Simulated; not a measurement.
Start of a relaxation of (AlSb)7/(CdTe)7 zinc blende (110) superlattice on AlSb (the substrate's cell is 0.1 % off cubic on its mesh, so the two in-plane strains differ):

```yaml
crystal:
  lattice:
    - [4.40354, 0.00000, 0.00000]
    - [0.00000, 6.21988, 0.00000]
    - [0.00000, 0.00000, 32.46500]
  atoms:
    - { symbol: Al, position: [0.00000, 0.00000, 0.00000] }
    - { symbol: Sb, position: [0.50000, 0.25000, 0.00000] }
    - { symbol: Al, position: [0.50000, 0.50000, 0.06782] }
    - { symbol: Sb, position: [0.00000, 0.75000, 0.06782] }
    - { symbol: Al, position: [0.00000, 0.00000, 0.13564] }
    - { symbol: Sb, position: [0.50000, 0.25000, 0.13564] }
    - { symbol: Al, position: [0.50000, 0.50000, 0.20346] }
    - { symbol: Sb, position: [0.00000, 0.75000, 0.20346] }
    - { symbol: Al, position: [0.00000, 0.00000, 0.27128] }
    - { symbol: Sb, position: [0.50000, 0.25000, 0.27128] }
    - { symbol: Al, position: [0.50000, 0.50000, 0.33910] }
    - { symbol: Sb, position: [0.00000, 0.75000, 0.33910] }
    - { symbol: Al, position: [0.00000, 0.00000, 0.40692] }
    - { symbol: Sb, position: [0.50000, 0.25000, 0.40692] }
    - { symbol: Cd, position: [0.50000, 0.50000, 0.47835] }
    - { symbol: Te, position: [0.00000, 0.75000, 0.47835] }
    - { symbol: Cd, position: [0.00000, 0.00000, 0.55339] }
    - { symbol: Te, position: [0.50000, 0.25000, 0.55339] }
    - { symbol: Cd, position: [0.50000, 0.50000, 0.62842] }
    - { symbol: Te, position: [0.00000, 0.75000, 0.62842] }
    - { symbol: Cd, position: [0.00000, 0.00000, 0.70346] }
    - { symbol: Te, position: [0.50000, 0.25000, 0.70346] }
    - { symbol: Cd, position: [0.50000, 0.50000, 0.77850] }
    - { symbol: Te, position: [0.00000, 0.75000, 0.77850] }
    - { symbol: Cd, position: [0.00000, 0.00000, 0.85353] }
    - { symbol: Te, position: [0.50000, 0.25000, 0.85353] }
    - { symbol: Cd, position: [0.50000, 0.50000, 0.92857] }
    - { symbol: Te, position: [0.00000, 0.75000, 0.92857] }
```

Method: PBE (plane waves to 420 eV, PAW). Scalar-relativistic, without spin–orbit coupling. Its k-point mesh 6×4×1, Fermi–Dirac width 0.01 eV.

Held fixed: cell quantities a, b, angles; free forces relaxed under 0.02 eV/Å.

Task: What does it relax into, and how much energy is released?

Result: The energy falls by 0.664 eV, and the end has space group Pmm2, which the start had and the run cannot lower.

```yaml
crystal:
  lattice:
    - [4.40354, 0.00000, 0.00000]
    - [0.00000, 6.21988, 0.00000]
    - [0.00000, 0.00000, 32.70417]
  atoms:
    - { symbol: Al, position: [0.00000, 0.98734, 0.00284] }
    - { symbol: Sb, position: [0.50000, 0.22862, 0.00265] }
    - { symbol: Al, position: [0.50000, 0.47639, 0.06940] }
    - { symbol: Sb, position: [0.00000, 0.72519, 0.06847] }
    - { symbol: Al, position: [0.00000, 0.97677, 0.13591] }
    - { symbol: Sb, position: [0.50000, 0.22650, 0.13647] }
    - { symbol: Al, position: [0.50000, 0.47706, 0.20346] }
    - { symbol: Sb, position: [0.00000, 0.72694, 0.20346] }
    - { symbol: Al, position: [0.00000, 0.97677, 0.27101] }
    - { symbol: Sb, position: [0.50000, 0.22650, 0.27045] }
    - { symbol: Al, position: [0.50000, 0.47639, 0.33752] }
    - { symbol: Sb, position: [0.00000, 0.72519, 0.33845] }
    - { symbol: Al, position: [0.00000, 0.98734, 0.40408] }
    - { symbol: Sb, position: [0.50000, 0.22862, 0.40427] }
    - { symbol: Cd, position: [0.50000, 0.49020, 0.47317] }
    - { symbol: Te, position: [0.00000, 0.77837, 0.47592] }
    - { symbol: Cd, position: [0.00000, 0.01510, 0.55144] }
    - { symbol: Te, position: [0.50000, 0.29182, 0.55199] }
    - { symbol: Cd, position: [0.50000, 0.51239, 0.62795] }
    - { symbol: Te, position: [0.00000, 0.78991, 0.62730] }
    - { symbol: Cd, position: [0.00000, 0.01048, 0.70346] }
    - { symbol: Te, position: [0.50000, 0.28829, 0.70346] }
    - { symbol: Cd, position: [0.50000, 0.51239, 0.77897] }
    - { symbol: Te, position: [0.00000, 0.78991, 0.77962] }
    - { symbol: Cd, position: [0.00000, 0.01510, 0.85548] }
    - { symbol: Te, position: [0.50000, 0.29182, 0.85493] }
    - { symbol: Cd, position: [0.50000, 0.49020, 0.93375] }
    - { symbol: Te, position: [0.00000, 0.77837, 0.93100] }
```
